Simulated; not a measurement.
Some atoms of an NVE trajectory of AlN (zinc blende; a metastable form), cell Al32N32, with the crystal as the starting point, held near 4 GPa [in the run: it stayed crystalline; mean temperature 283 K (target 300 K); density 3.30 g/cm³]; time step 1.0 fs, velocity Verlet. Level of theory: r2SCAN (plane waves, PAW). On the run's last frame a denser k-mesh moved the forces by 0.010 eV/Å rms, the static pressure by 0.12 GPa and the free energy by -13 meV/atom, which is about how far such values are converged.

```json
[
 {"atom": "Al16", "mass (u)": "26.982", "x y z (Å)": "2.26336 2.18859 4.37450", "v (Å/fs)": "-0.003352 0.004302 -0.004438", "F (eV/Å)": "0.3256 -0.6891 0.6383"},
 {"atom": "N27", "mass (u)": "14.007", "x y z (Å)": "3.36048 5.39329 5.55867", "v (Å/fs)": "-0.001611 0.000138 0.003687", "F (eV/Å)": "-0.3650 0.9887 -1.0220"},
 {"atom": "Al30", "mass (u)": "26.982", "x y z (Å)": "0.09777 6.52670 6.61571", "v (Å/fs)": "0.000838 -0.002829 -0.003482", "F (eV/Å)": "-0.3858 -0.8916 -0.9248"},
 {"atom": "N41", "mass (u)": "14.007", "x y z (Å)": "5.47780 1.01716 7.76013", "v (Å/fs)": "0.001380 -0.002266 0.000971", "F (eV/Å)": "0.7918 0.5089 -1.1039"},
 {"atom": "N52", "mass (u)": "14.007", "x y z (Å)": "7.65344 7.66777 3.32152", "v (Å/fs)": "0.003053 0.004491 0.002211", "F (eV/Å)": "-0.1390 -0.5454 -0.2414"},
 {"atom": "Al55", "mass (u)": "26.982", "x y z (Å)": "6.50271 4.33114 2.21964", "v (Å/fs)": "0.004584 0.001026 0.000589", "F (eV/Å)": "0.7071 0.1737 0.0304"}
]
```

Q: Give their positions one step later.

A: x' = x + vΔt + FΔt²/(2m), with 1 eV/(Å·u) = 0.0096485 Å/fs².
| atom | x' y' z' (Å) |
|---|---|
| Al16 | 2.26007 2.19277 4.37018 |
| N27 | 3.35875 5.39377 5.56201 |
| Al30 | 0.09854 6.52372 6.61206 |
| N41 | 5.47945 1.01507 7.76072 |
| N52 | 7.65644 7.67207 3.32365 |
| Al55 | 6.50742 4.33219 2.22024 |
